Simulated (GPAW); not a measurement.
## GPAW run on SrTe (Fm-3m, 2 atoms in the cell): self-consistent single point

Computed with PBE, GPAW PAW datasets PBE (gpaw-data 1.0.1) (plane waves; GPAW).

The input file:

```python
from ase import Atoms
from ase.units import GPa
from gpaw import GPAW

atoms = Atoms(['Sr', 'Te'],
              cell=[[0.000000, 3.335994, 3.335994],
                    [3.335994, 0.000000, 3.335994],
                    [3.335994, 3.335994, 0.000000]],
              scaled_positions=[[0.000000, 0.000000, 0.000000],
                                [0.500000, 0.500000, 0.500000]],
              pbc=True)

calc = GPAW(mode={'name': 'pw', 'ecut': 600},
            xc='PBE',
            kpts=(9, 9, 9),
            occupations={'name': 'fermi-dirac', 'width': 0.01},
            nbands=-4,
            convergence={'bands': -2},
            symmetry={'symmorphic': False, 'tolerance': 0.0005},
            maxiter=120,
            txt='-')

atoms.calc = calc

energy = atoms.get_potential_energy()
print('Energy (eV):', round(energy, 6))
forces = atoms.get_forces()
print('Forces (eV/Ang):')
print(forces.round(5))
stress = atoms.get_stress()
print('Stress (GPa, Voigt):', (stress / GPa).round(4))
```

Output, abridged:

```
Input parameters:
  convergence: {bands: -2}
  kpts: [9 9 9]
  maxiter: 120
  mode: {ecut: 600,
         name: pw}
  nbands: -4
  occupations: {name: fermi-dirac,
                width: 0.01}
  symmetry: {symmorphic: False,
             tolerance: 0.0005}
  xc: PBE

species:
  Sr:
    name: Strontium
    Z: 38.0
    valence: 10
    core: 28
    charge: 0.0
    file: Sr.PBE.gz

    # Using partial waves for Sr as LCAO basis

  Te:
    name: Tellurium
    Z: 52.0
    valence: 6
    core: 46
    charge: 0.0
    file: Te.PBE.gz

    # Using partial waves for Te as LCAO basis

Reference energy: -271287.453442  # eV

Spin-paired calculation

Convergence criteria:
 Maximum [total energy] change in last 3 cyles: 0.0005 eV / valence electron
 Maximum integral of absolute [dens]ity change: 0.0001 electrons / valence electron
 Maximum integral of absolute [eigenst]ate change: 4e-08 eV^2 / valence electron
 Maximum number of scf [iter]ations: 120

Symmetries present (total): 48
Symmetries with fractional translations: 0
729 k-points: 9 x 9 x 9 Monkhorst-Pack grid
35 k-points in the irreducible part of the Brillouin zone
       k-points in crystal coordinates                weights
   0:     0.00000000    0.00000000    0.00000000          1/729
   1:     0.11111111    0.11111111    0.00000000          6/729
   2:     0.11111111    0.11111111    0.11111111          8/729
   [... 7 lines left out ...]
          ...
  34:     0.44444444    0.44444444    0.44444444          8/729

Wave functions: Plane wave expansion
  Cutoff energy: 600.000 eV
  Number of coefficients (min, max): 2445, 2505
  Pulay-stress correction: 0.000000 eV/Ang^3 (de/decut=0.000000)

Occupation numbers: Fermi-Dirac:
  width: 0.0100  # eV

Eigensolver

Densities:
  Coarse grid: 27*27*27 grid
  Fine grid: 54*54*54 grid
  Total Charge: 0.000000

Density mixing:
  Method: separate
  Backend: pulay
  Linear mixing parameter: 0.05
  old densities: 5
  Damping of long wavelength oscillations: 50

Hamiltonian:
  XC and Coulomb potentials evaluated on a 54*54*54 grid
  External potential:
    NoExternalPotential

XC parameters: PBE with 2 nearest neighbor stencil

Number of atoms: 2
Number of atomic orbitals: 9
Number of bands in calculation: 12
Number of valence electrons: 16
Bands to converge: 10

Density initialized from atomic densities
  9 bands from LCAO basis set
  3 bands from random numbers

Atomic positions and initial magnetic moments

Positions:
   0 Sr     0.000000    0.000000    0.000000    ( 0.0000,  0.0000,  0.0000)
   1 Te     3.335994    3.335994    3.335994    ( 0.0000,  0.0000,  0.0000)

Unit cell:
           periodic     x           y           z      points  spacing
  1. axis:    yes    0.000000    3.335994    3.335994    27     0.1427
  2. axis:    yes    3.335994    0.000000    3.335994    27     0.1427
  3. axis:    yes    3.335994    3.335994    0.000000    27     0.1427

  Lengths:   4.717808   4.717808   4.717808
  Angles:   60.000000  60.000000  60.000000

Effective grid spacing dv^(1/3) = 0.1557

     iter     time        total  log10-change:
                         energy   eigst   dens
iter:   1 --:--:--    -8.375761   +1.61
iter:   2 --:--:--    -8.393031   +0.02  -1.19
iter:   3 --:--:--    -8.344435   -0.44  -1.23
iter:   4 --:--:--    -8.361535   -0.71  -1.40
iter:   5 --:--:--    -8.363893   -1.01  -1.65
iter:   6 --:--:--    -8.364133c  -1.56  -2.67
iter:   7 --:--:--    -8.364133c  -1.56  -3.02
iter:   8 --:--:--    -8.364119c  -1.54  -2.90
iter:   9 --:--:--    -8.364117c  -1.71  -3.13
iter:  10 --:--:--    -8.364108c  -1.52  -3.39
iter:  11 --:--:--    -8.364111c  -1.88  -3.47
iter:  12 --:--:--    -8.364105c  -2.10  -3.54
iter:  13 --:--:--    -8.364106c  -2.34  -4.02c
iter:  14 --:--:--    -8.364107c  -2.57  -3.99
iter:  15 --:--:--    -8.364106c  -3.07  -3.89
iter:  16 --:--:--    -8.364105c  -3.47  -4.02c
iter:  17 --:--:--    -8.364106c  -3.82  -3.95
iter:  18 --:--:--    -8.364105c  -4.04  -3.99
iter:  19 --:--:--    -8.364105c  -4.23  -4.26c
iter:  20 --:--:--    -8.364105c  -4.45  -4.33c
iter:  21 --:--:--    -8.364105c  -4.63  -4.36c
iter:  22 --:--:--    -8.364105c  -4.99  -4.49c
iter:  23 --:--:--    -8.364105c  -5.12  -4.48c
iter:  24 --:--:--    -8.364105c  -5.41  -4.82c
   [... 6 lines left out ...]
iter:  31 --:--:--    -8.364105c  -6.67  -5.51c
iter:  32 --:--:--    -8.364105c  -6.83  -5.40c
iter:  33 --:--:--    -8.364105c  -7.05  -5.84c
iter:  34 --:--:--    -8.364105c  -7.21  -6.08c
iter:  35 --:--:--    -8.364105c  -7.35  -5.98c
iter:  36 --:--:--    -8.364105c  -7.58c -6.21c

Converged after 36 iterations.

Dipole moment: (-0.000000, -0.000000, -0.000000) |e|*Ang

Energy contributions relative to reference atoms: (reference = -271287.453442)

Kinetic:        +13.646606
Potential:      -12.076370
External:        +0.000000
XC:              -9.941273
Entropy (-ST):   -0.000000
Local:           +0.006932
SIC:             +0.000000
--------------------------
Free energy:     -8.364105
Extrapolated:    -8.364105

Showing only first 2 kpts
 Kpt  Band  Eigenvalues  Occupancy
  0     6      4.13999    2.00000
  0     7      4.13999    2.00000
  0     8      6.98832    0.00000
  0     9      7.46128    0.00000

  1     6      3.98519    2.00000
  1     7      3.98519    2.00000
  1     8      7.17798    0.00000
  1     9      7.45386    0.00000

Fermi level: 5.21352

Gap: 1.783 eV
Transition (v -> c):
  (s=0, k=0, n=7, [0.00, 0.00, 0.00]) -> (s=0, k=30, n=8, [0.44, 0.44, 0.00])
Direct/indirect transitions are different
Direct gap: 2.506 eV
Transition at: (s=0, k=30, n=7, [0.44, 0.44, 0.00])
Energy (eV): -8.364105

Forces in eV/Ang:
  0 Sr   -0.00000    0.00000   -0.00000
  1 Te   -0.00000    0.00000    0.00000

Stress tensor:
    -0.005041    -0.000000    -0.000000
    -0.000000    -0.005041    -0.000000
    -0.000000    -0.000000    -0.005041
Stress (GPa, Voigt): [-0.8077 -0.8077 -0.8077 -0.     -0.     -0.    ]
```

The run converged in 36 iterations. GPAW prints stress with tension positive.

The starting cell has typed, rounded lattice constants, without a prior relaxation at this level. Its lattice was rescaled by a random factor within 2.5 % of one. Spin-orbit coupling is off.

Cost on one core of a shared machine: roughly 50 s.
